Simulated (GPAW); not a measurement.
A user runs GPAW on a sheet of HfGeSe (6 atoms in the cell) and asks whether the run is sound. The aim is a self-consistent single point with DFT PBEsol, plane waves, GPAW PAW datasets PBEsol (made by gpaw-setup).

Cell that was meant: a = 4.7445 Å, b = 4.7445 Å, c = 19.8602 Å, α = 90.00°, β = 90.00°, γ = 90.00°.

Part of the input:

```python
atoms = Atoms(['Hf', 'Hf', 'Se', 'Se', 'Ge', 'Ge'],
              cell=[[4.744461, 0.000000, 0.000000],
                    [0.000000, 4.744461, 0.000000],
                    [0.000000, 0.000000, 9.360189]],
              positions=[[2.372231, 0.000000, 6.401517],
                         [0.000000, 2.372231, 2.958672],
                         [2.372231, 0.000000, 1.750000],
                         [0.000000, 2.372231, 7.610189],
                         [0.000000, 0.000000, 4.680095],
                         [2.372231, 2.372231, 4.680095]],
              pbc=True)

calc = GPAW(mode={'name': 'pw', 'ecut': 450},
```

Output, abridged:

```
Input parameters:
  convergence: {forces: 0.001}
  kpts: [3 3 1]
  maxiter: 100
  mode: {ecut: 450,
         name: pw}
  nbands: -12
   [... lines left out ...]
   5 Ge     2.372231    2.372231    4.680095    ( 0.0000,  0.0000,  0.0000)

Unit cell:
           periodic     x           y           z      points  spacing
  1. axis:    yes    4.744461    0.000000    0.000000    24     0.1977
  2. axis:    yes    0.000000    4.744461    0.000000    24     0.1977
  3. axis:    yes    0.000000    0.000000    9.360189    48     0.1950

  Lengths:   4.744461   4.744461   9.360189
  Angles:   90.000000  90.000000  90.000000

Effective grid spacing dv^(1/3) = 0.1968
     iter     time        total  log10-change:
                         energy   eigst   dens  force
iter:   1 --:--:--   -32.021574
iter:   2 --:--:--   -31.253774   -1.56  -0.95
iter:   3 --:--:--   -29.920934   -0.91  -1.01
iter:   4 --:--:--   -29.854865   -1.34  -1.25
iter:   5 --:--:--   -29.804049   -1.51  -1.32
iter:   6 --:--:--   -30.071182   -1.67  -1.44
iter:   7 --:--:--   -29.775640   -1.43  -1.36
iter:   8 --:--:--   -29.767668   -2.51  -2.19
iter:   9 --:--:--   -29.768511c  -3.09  -2.35
iter:  10 --:--:--   -29.762650c  -3.35  -2.35
iter:  11 --:--:--   -29.762643c  -4.55  -2.83
iter:  12 --:--:--   -29.762540c  -4.89  -2.89
iter:  13 --:--:--   -29.762519c  -5.54  -3.46
iter:  14 --:--:--   -29.762528c  -5.53  -3.64
iter:  15 --:--:--   -29.762527c  -6.18  -3.62
iter:  16 --:--:--   -29.762525c  -7.41c -3.84
iter:  17 --:--:--   -29.762519c  -7.38  -3.86
iter:  18 --:--:--   -29.762519c  -6.41  -3.93
iter:  19 --:--:--   -29.762512c  -7.19  -4.00c
iter:  20 --:--:--   -29.762513c  -7.39  -4.37c
iter:  21 --:--:--   -29.762512c  -8.68c -4.53c
iter:  22 --:--:--   -29.762512c  -8.79c -4.64c -3.06c
Converged after 22 iterations.

Dipole moment: (0.000009, 0.000009, 0.000004) |e|*Ang

Energy contributions relative to reference atoms: (reference = -1065752.933721)

Kinetic:        -45.543169
Potential:      +33.968736
External:        +0.000000
XC:             -16.945121
Entropy (-ST):   -0.418122
Local:           -1.033897
SIC:             +0.000000
--------------------------
Free energy:    -29.971573
Extrapolated:   -29.762512

Showing only first 2 kpts
 Kpt  Band  Eigenvalues  Occupancy
  0    20      1.84240    1.99876
  0    21      2.68046    1.54611
  0    22      3.63980    0.00587
  0    23      3.63980    0.00587

  1    20      2.28315    1.96887
  1    21      2.79713    1.18184
  1    22      2.82120    1.09511
  1    23      3.01989    0.43846

   [... lines left out ...]
Fermi level: 2.84715
No gap
   [... lines left out ...]
  1 Hf   -0.00000    0.00000   -0.42980
  2 Se    0.00000    0.00000    0.92247
  3 Se    0.00000    0.00000   -0.92247
  4 Ge    0.00000    0.00000    0.00000
  5 Ge    0.00000    0.00000    0.00000

Stress tensor:
     0.104372     0.000000     0.000000
     0.000000     0.104372     0.000000
     0.000000     0.000000     0.033236
Stress (GPa, Voigt): [16.7223 16.7223  5.325   0.      0.      0.    ]
```

Q: Is this run sound? If not, what is wrong?

A: The run is not sound. The fault is too little vacuum between periodic images. Layers that are a few Å apart interact, so the cell no longer models an isolated surface or sheet. To fix it, widen the vacuum. The run converged in 22 iterations without an error; against the sound input the free energy falls by 31.1 meV/atom and the largest force goes from 1.010 to 0.922 eV/Å.

An input that runs soundly differs in these lines (not the only fix; some lines may just follow from the change or write a value another way):
```diff
-                    [0.000000, 0.000000, 9.360189]],
-              positions=[[2.372231, 0.000000, 6.401517],
-                         [0.000000, 2.372231, 2.958672],
-                         [2.372231, 0.000000, 1.750000],
-                         [0.000000, 2.372231, 7.610189],
-                         [0.000000, 0.000000, 4.680095],
-                         [2.372231, 2.372231, 4.680095]],
+                    [0.000000, 0.000000, 19.860199]],
+              positions=[[2.372231, 0.000000, 11.651522],
+                         [0.000000, 2.372231, 8.208677],
+                         [2.372231, 0.000000, 7.000005],
+                         [0.000000, 2.372231, 12.860194],
+                         [0.000000, 0.000000, 9.930100],
+                         [2.372231, 2.372231, 9.930100]],
```

With that input, the run converged in 24 iterations: free energy E − TS (from the program's reference atoms) -29.7853 eV; Fermi level (on the code's own zero) -1.48 eV; pressure averaged over the cell with its vacuum -5.98 GPa; largest force (vector length) 1.010 eV/Å (DFT PBEsol, plane waves, GPAW PAW datasets PBEsol (made by gpaw-setup)).

On the sound input: the starting cell was generated: these elements placed on a structure prototype, without a prior relaxation; it need not be a known phase or ordering of this composition. Spin-orbit coupling is off. Forces in this geometry exceed 1 eV/Å. Without a gap this mesh is coarse (it stands for a supercell whose shortest in-plane vector is 14 Å).
